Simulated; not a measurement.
Terminations of the (113) surface of silicon, measured from the surface '1 pair of surface atoms bonded, H on every dangling bond'. Atoms come from or go to: B: alpha boron, C: graphite, Cl: ½ Cl2(g), F: ½ F2(g), Ge: germanium, H: ½ H2(g), P: black phosphorus, Si: silicon. ΔE is the energy of forming the row's surface from that one (negative: more stable at these reservoirs); the vacuum level's shift is aligned on the shared bottom. No zero-point or thermal terms. These are constructed structures in small cells; real faces may alloy, dewet or reconstruct in larger ones, and not all known structures of the face are among them. Slabs of about 17 Å, Fermi-Dirac smearing of 0.025 eV. Bottom of the slabs: built like the top, H on every dangling bond, free. Relaxed from the named starts with such symmetry as they have, on meshes of like density; energies extrapolated to zero smearing; spin only where a row says so; no spin-orbit coupling, no U. Brackets mark spin-polarised runs, whose order is one that fits the cell. Where a second, spin-polarised start was run, the lower counts. A dash marks a value that is undefined for that row (no clear gap, or no work function of a gapped slab) or was not read reliably on its mesh.

Method: PBE (plane waves to 420 eV, PAW).

```json
[
 {"surface": "1 pair of surface atoms bonded, B on one of 4 surface atoms (three bonds, no cap there), Cl on every dangling bond elsewhere", "atoms added per 1x1": "+0.5 B, +1.5 Cl, -2 H, -0.5 Si", "ΔE per 1x1 (eV)": "-1.59", "slab gap (eV)": "0.61", "shift of the vacuum level (eV)": "1.10", "work function (eV)": "–"},
 {"surface": "1 pair of surface atoms bonded, Cl on both atoms of one pair (paired Si at depth 0.0 Å) alone [spin, 2.0 μB a cell]", "atoms added per 1x1": "+1 Cl, -2 H", "ΔE per 1x1 (eV)": "-0.47", "slab gap (eV)": "0.31", "shift of the vacuum level (eV)": "0.84", "work function (eV)": "–"},
 {"surface": "1 pair of surface atoms bonded, Ge on one of 4 atoms of the third shell, no caps", "atoms added per 1x1": "+0.5 Ge, -2 H, -0.5 Si", "ΔE per 1x1 (eV)": "1.69", "slab gap (eV)": "0.57", "shift of the vacuum level (eV)": "0.33", "work function (eV)": "–"},
 {"surface": "1 pair of surface atoms bonded, P on one of 4 surface atoms (three bonds, no cap there), H on every dangling bond elsewhere", "atoms added per 1x1": "-0.5 H, +0.5 P, -0.5 Si", "ΔE per 1x1 (eV)": "[?]", "slab gap (eV)": "1.01", "shift of the vacuum level (eV)": "0.19", "work function (eV)": "–"},
 {"surface": "1 pair of surface atoms bonded, Cl on both atoms of one pair (paired Si at depth 0.0 Å), H elsewhere", "atoms added per 1x1": "+1 Cl, -1 H", "ΔE per 1x1 (eV)": "-1.56", "slab gap (eV)": "1.00", "shift of the vacuum level (eV)": "0.75", "work function (eV)": "–"},
 {"surface": "1 pair of surface atoms bonded, F on every dangling bond", "atoms added per 1x1": "+2 F, -2 H", "ΔE per 1x1 (eV)": "-7.11", "slab gap (eV)": "0.98", "shift of the vacuum level (eV)": "1.67", "work function (eV)": "–"},
 {"surface": "1 pair of surface atoms bonded, Cl on 3 of 4 dangling bonds, none on a one-bond Si at depth 0.4 Å [spin, 1.0 μB a cell]", "atoms added per 1x1": "+1.5 Cl, -2 H", "ΔE per 1x1 (eV)": "-1.72", "slab gap (eV)": "0.57", "shift of the vacuum level (eV)": "1.02", "work function (eV)": "–"},
 {"surface": "1 pair of surface atoms bonded, Cl on every dangling bond", "atoms added per 1x1": "+2 Cl, -2 H", "ΔE per 1x1 (eV)": "-2.95", "slab gap (eV)": "1.00", "shift of the vacuum level (eV)": "1.11", "work function (eV)": "–"},
 {"surface": "1 pair of surface atoms bonded, C on one of 4 atoms under the surface, H on every dangling bond (like top atoms buckled by 0.4 Å)", "atoms added per 1x1": "+0.5 C, -0.5 Si", "ΔE per 1x1 (eV)": "0.80", "slab gap (eV)": "0.86", "shift of the vacuum level (eV)": "0.08", "work function (eV)": "–"},
 {"surface": "1 pair of surface atoms bonded, B on one of 4 surface atoms (three bonds, no cap there), H on every dangling bond elsewhere", "atoms added per 1x1": "+0.5 B, -0.5 H, -0.5 Si", "ΔE per 1x1 (eV)": "0.72", "slab gap (eV)": "0.58", "shift of the vacuum level (eV)": "0.07", "work function (eV)": "–"},
 {"surface": "1 pair of surface atoms bonded, B on one of 4 atoms under the surface, Cl on every dangling bond [spin start, no net moment]", "atoms added per 1x1": "+0.5 B, +2 Cl, -2 H, -0.5 Si", "ΔE per 1x1 (eV)": "-2.36", "slab gap (eV)": "–", "shift of the vacuum level (eV)": "1.45", "work function (eV)": "6.27"},
 {"surface": "1 pair of surface atoms bonded, C on one of 4 surface atoms, H on every dangling bond", "atoms added per 1x1": "+0.5 C, -0.5 Si", "ΔE per 1x1 (eV)": "0.25", "slab gap (eV)": "1.00", "shift of the vacuum level (eV)": "-0.15", "work function (eV)": "–"}
]
```

Q: Fill in the missing entries.

A: 
- 1 pair of surface atoms bonded, P on one of 4 surface atoms (three bonds, no cap there), H on every dangling bond elsewhere, ΔE per 1x1 (eV): -0.13
